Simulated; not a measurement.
Start from SnO in the litharge type structure (space group P4/nmm, No. 129; a = 3.7934 Å, c = 4.7643 Å; layered, stacked along the Cartesian z axis).

The other end (x = 1) is SnSe (space group P4/nmm, No. 129; a model cell, its experimental status unchecked; tetragonal axis along the Cartesian z axis): 27.85 Å³/atom, gap 0.27 eV; this end may not be an ambient phase.

Method: r2SCAN+rVV10, PAW, cutoff 500 eV, spin-orbit coupling left out.

Base values:

```
Property            Value
---------------  --------
Volume per atom  17.14 Å³
```

Perturbation: a fraction x = 0.5 of the O sites is given to Se, ordered in a cell of 12 atoms (starting symmetry C222) and fully relaxed.

Tabulated Pauling electronegativity and covalent radius: O 3.44, 0.66 Å; Se 2.55, 1.20 Å.

Starting cell:

```yaml
crystal:
  lattice:
    - [0.00000, 0.00000, -5.21623]
    - [-4.15321, 4.15321, 0.00000]
    - [8.30642, 4.15321, 0.00000]
  atoms:
    - { symbol: Sn, position: [0.75941, 0.83333, 0.16667] }
    - { symbol: Sn, position: [0.75941, 0.50000, 0.50000] }
    - { symbol: Sn, position: [0.75941, 0.16667, 0.83333] }
    - { symbol: Sn, position: [0.24059, 0.33333, 0.16667] }
    - { symbol: Sn, position: [0.24059, 0.00000, 0.50000] }
    - { symbol: Sn, position: [0.24059, 0.66667, 0.83333] }
    - { symbol: Se, position: [0.00000, 0.00000, 0.00000] }
    - { symbol: Se, position: [0.00000, 0.66667, 0.33333] }
    - { symbol: O, position: [0.00000, 0.33333, 0.66667] }
    - { symbol: O, position: [0.00000, 0.16667, 0.33333] }
    - { symbol: Se, position: [0.00000, 0.83333, 0.66667] }
    - { symbol: O, position: [0.00000, 0.50000, 0.00000] }
```

**Question.** What happens to the mean first-shell distances?

**Answer.** The mean first-shell distances amounts to O–Sn 2.422 Å (end compound 2.216 Å; the mean takes in short bonds of 2.08 and 2.26 Å and long contacts of 2.93 Å, so it doesn't show that every O–Sn bond lengthens), Se–Sn 2.795 Å (end compound 2.848 Å).

**Question.** Estimate the effect on the mixing energy.

**Answer.** The mixing energy amounts to +0.19 eV/atom (to 0.01 eV only: unlike meshes or grids) (against an end that may be hypothetical).

**Question.** What does the calculation give for the volume per atom after the change?

**Answer.** The volume per atom grows by 6.68 Å³, from 17.14 Å³ to 23.82 Å³.

These are small ordered cells, not random alloys; other orderings at the same x differ. Stability against distortions was not tested. All final runs are without spin polarisation. SnSe changed shape or symmetry markedly on relaxing and may have left the parent's structure type. Under x(Se) = 0.5, 12 atoms, C222 the cell changed shape so far that it is another structure. A zero or small gap of Sn2SeO, SnO and SnSe can be the functional's error rather than a property of the material.
